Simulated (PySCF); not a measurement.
PySCF 2.14.0, PBE/def2-svp, df: Al2(mu-Me)2(Cl)4 ([CH3][Al]([Cl])[Cl].[CH3][Al]([Cl])[Cl]), 14 atoms. The geometry is a generated start, not checked to be a minimum at this level.

```json
{
 "task": "energy",
 "method": "pbe",
 "basis": "def2-svp",
 "two_electron_scheme": "density fitting",
 "mol.max_memory": "3000 MB",
 "mf.max_cycle": "100",
 "mf.conv_tol": "1e-09 (default)",
 "mf.grids.level": "3 (default)",
 "basis_functions": "166",
 "grid_points": "200968"
}
```

```xyz
14

Al     1.2824    -0.0025     0.0218
Al    -1.2787     0.0034     0.0248
C      0.0018     1.8013    -0.0173
H      0.9754     2.2528     0.2547
H     -0.6994     2.2895     0.6775
H     -0.2212     2.1979    -1.0149
Cl     2.2781     0.0128     1.7904
Cl     2.2044     0.0253    -1.7832
C     -0.0026    -1.8022     0.0097
H     -0.9952    -2.2387     0.2340
H      0.6526    -2.2809     0.7524
H      0.2685    -2.2205    -0.9668
Cl    -2.2658    -0.0013     1.7990
Cl    -2.2003    -0.0370    -1.7820
```

With the defaults (mf.DIIS = CDIIS, mf.diis = true, mf.level_shift = 0, mf.init_guess = minao, mf.diis_space = 8, mf.diis_damp = 0) it converges in 11 Fock builds. One run each on 2 threads, 1 BLAS thread, with these changes:
- mf.diis_space = 20
- mf.init_guess = huckel
- mf.init_guess = 1e
- mf.level_shift = 0.3 Hartree
- mf.DIIS = ADIIS
- mf.level_shift = 1 Hartree
- mf.diis = false
- mf.diis_damp = 0.3
- mf.DIIS = EDIIS

Task: Which of these changes keep the SCF from converging, or lead it to another solution?

Result: No convergence: mf.DIIS = EDIIS; mf.diis = false (the run ends without SCF convergence in 100 cycles). The rest reach the solution of the defaults.

```json
[
 {"setting": "the defaults", "Fock builds": "11", "end": "same solution"},
 {"setting": "mf.diis_space = 20", "Fock builds": "11", "end": "same solution"},
 {"setting": "mf.diis_damp = 0.3", "Fock builds": "11", "end": "same solution"},
 {"setting": "mf.level_shift = 0.3 Hartree", "Fock builds": "14", "end": "same solution"},
 {"setting": "mf.init_guess = huckel", "Fock builds": "14", "end": "same solution"},
 {"setting": "mf.DIIS = ADIIS", "Fock builds": "16", "end": "same solution"},
 {"setting": "mf.init_guess = 1e", "Fock builds": "19", "end": "same solution"},
 {"setting": "mf.level_shift = 1 Hartree", "Fock builds": "33", "end": "same solution"},
 {"setting": "mf.DIIS = EDIIS", "Fock builds": "101", "end": "no convergence"},
 {"setting": "mf.diis = false", "Fock builds": "101", "end": "no convergence"}
]
```
